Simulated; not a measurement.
Chalcopyrite LiInTe2, treated with revPBE (PAW).

The input as run:

Input:
```yaml
crystal:
  lattice:
    - [-3.3297804205, 3.3297804205, 6.5132199036]
    - [3.3297804205, -3.3297804205, 6.5132199036]
    - [3.3297804205, 3.3297804205, -6.5132199036]
  atoms:
    - { symbol: Li, position: [0.0, 0.0, 0.0] }
    - { symbol: Li, position: [0.75, 0.25, 0.5] }
    - { symbol: In, position: [0.5, 0.5, 0.0] }
    - { symbol: In, position: [0.25, 0.75, 0.5] }
    - { symbol: Te, position: [0.875, 0.8790138575, 0.5040138575] }
    - { symbol: Te, position: [0.1209861425, 0.625, -0.0040138575] }
    - { symbol: Te, position: [0.375, 0.3709861425, 0.4959861425] }
    - { symbol: Te, position: [0.6290138575, 0.125, 1.0040138575] }
basis:
  ecutwfc: 520
  ecutrho_ratio: 4
  xc_grid: 2
kpoints:
  mp_grid: { grid: [8, 8, 8] }
hamiltonian:
  xc: revpbe
  dispersion: none
  pseudopotentials: { kind: paw }
scf:
  occupations: { method: fermi_dirac, width: 0.01 }
output:
  forces: true
  stress: true
  eigenvalues: true
relax:
  f_tol: 0.004
  escape_saddle: false
  max_steps: 80
  cell: { stress_tol: 0.02, fix: [volume] }
```

From the output:

```
Relaxation: its limit of steps is 80 (relax.max_steps)
Crystal: 8 atoms, lattice volume = 288.860 Å³
Basis set: ecut = 520 eV, 7777 PW (Γ), exchange–correlation on 120×120×120 points (8 copies of the dense FFT grid, shifted against one another)
Bands: 58, of which v1, the nominal top of the filled ones, is band 48 counted from 1 (47 counted from 0)
Symmetry: 8 space group operations
Space group: I-42d (ITA 122), of the structure as read, at distance tolerance 6.6e-5 Å
k-points: 59 of 512 (time reversal used)
Functional: x = revpbe(κ = 1.245, μ = 0.2195149727645171), c = pbe(β = 0.06672455060314922)
SCF iter   1: F=—  HF=-39568.575147 eV  |F-HF|=—  |Δ(HF+E_count)|=         —  Δρ=1.59e-3  dr2=5.96e-3
SCF iter   2: F=—  HF=-39568.570980 eV  |F-HF|=—  |Δ(HF+E_count)|=   4.17e-3  Δρ=5.87e-4  dr2=9.90e-4
  ...
SCF 1 converged in 7 iterations: F = -39568.572133 eV  dr2 = 1.89e-8
Crystal: 8 atoms, lattice volume = 288.860 Å³
Initial density: handed on by an earlier stage of this run
SCF 2 converged in 5 iterations: F = -39568.570924 eV  dr2 = 1.45e-7
  ...
SCF 3 converged in 9 iterations: F = -39568.574523 eV  dr2 = 3.56e-12
Crystal: 8 atoms, lattice volume = 288.860 Å³
SCF 4 converged in 5 iterations: F = -39568.574563 eV  dr2 = 2.09e-10
Crystal: 8 atoms, lattice volume = 288.860 Å³
SCF 5 converged in 7 iterations: F = -39568.574579 eV  dr2 = 2.30e-12
Crystal: 8 atoms, lattice volume = 288.860 Å³
SCF iter   3: F=—  HF=-39568.574578 eV  |F-HF|=—  |Δ(HF+E_count)|=   3.96e-6  Δρ=1.83e-6  dr2=2.52e-10
SCF iter   4: F=-39568.574579 eV  HF=-39568.574579 eV  |F-HF|=1.16e-10  |Δ(HF+E_count)|=   1.14e-6  Δρ=3.67e-8  dr2=4.23e-12
SCF 6 converged in 4 iterations: F = -39568.574579 eV  dr2 = 4.23e-12
SCF converged after 4 iterations
Free energy (F): -39568.574579 eV
Internal energy: -39568.574579 eV  (E = F + TS)
E sigma→0 (E₀):  -39568.574579 eV
Fermi energy:    4.878451 eV
--- Forces (eV/Å), atoms counted from 1 ---
  atom   1  Li     0.00000000     0.00000000    -0.00000000
  atom   2  Li     0.00000000     0.00000000    -0.00000000
  atom   3  In     0.00000000    -0.00000000    -0.00000000
  atom   4  In     0.00000000    -0.00000000     0.00000000
  atom   5  Te     0.00014245     0.00000000     0.00000000
  atom   6  Te    -0.00000000    -0.00014245     0.00000000
  atom   7  Te    -0.00014245     0.00000000     0.00000000
  atom   8  Te    -0.00000000     0.00014245    -0.00000000
--- Stress (GPa, compression-positive) ---
       -0.387554      -0.000000      -0.000000
       -0.000000      -0.387554       0.000000
       -0.000000       0.000000      -0.388024
  P = ⅓ Tr σ = -0.3877 GPa (-3.877 kbar)
```

The cell is one volume of an energy–volume scan, off the minimum.

The PAW data were made under PBE.

Note: the cell is over a tenth larger than the published one: the level's own overestimate first of all, though another phase or state, or a fault of the published cell, is possible.

Computing time: roughly 7 core-minutes.
